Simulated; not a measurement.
(MgS)4/(MgSe)4 wurtzite (10-10) superlattice on MgS (MgS and MgSe held in this type, which need not be the stable form), space group Pmc2_1.

```
CELL_PARAMETERS angstrom
      4.05449     0.00000     0.00000
      0.00000     6.49278     0.00000
      0.00000     0.00000    29.58232
ATOMIC_POSITIONS crystal
  Mg 0.00000 0.00400 0.00291
  S  0.00000 0.38322 0.00028
  Mg 0.50000 0.50281 0.04007
  S  0.50000 0.88316 0.04206
  Mg 0.50000 0.00268 0.12095
  S  0.50000 0.38366 0.11944
  Mg 0.00000 0.50252 0.15920
  S  0.00000 0.88343 0.16047
  Mg 0.00000 0.00252 0.23959
  S  0.00000 0.38343 0.23832
  Mg 0.50000 0.50268 0.27784
  S  0.50000 0.88366 0.27935
  Mg 0.50000 0.00281 0.35872
  S  0.50000 0.38316 0.35673
  Mg 0.00000 0.50400 0.39588
  S  0.00000 0.88322 0.39851
  Mg 0.00000 0.98390 0.47919
  Se 0.00000 0.37936 0.47835
  Mg 0.50000 0.48620 0.52521
  Se 0.50000 0.88049 0.52687
  Mg 0.50000 0.98592 0.61125
  Se 0.50000 0.37992 0.60909
  Mg 0.00000 0.48640 0.65612
  Se 0.00000 0.88033 0.65854
  Mg 0.00000 0.98640 0.74267
  Se 0.00000 0.38033 0.74024
  Mg 0.50000 0.48592 0.78754
  Se 0.50000 0.87992 0.78970
  Mg 0.50000 0.98620 0.87358
  Se 0.50000 0.38049 0.87192
  Mg 0.00000 0.48390 0.91959
  Se 0.00000 0.87936 0.92044
```

Level of theory: PBE (plane waves to 420 eV, PAW). No spin–orbit coupling; PBE gaps are too small against experiment. Its k-point mesh 6×4×1, Fermi–Dirac width 0.01 eV.

Task: List the levels next to the gap at Γ of this cell's own (folded) zone, from the top of the valence band (the table ends after a fixed count of bands, which can cut a degenerate set).

Result: 
| band | E − E_v (eV) |
|---|---|
| v4 | -0.144 |
| v3 | -0.094 |
| v2 | -0.077 |
| v1 | 0.000 |
| c1 | 2.609 |
| c2 | 3.251 |
| c3 | 3.256 |
| c4 | 3.594 |
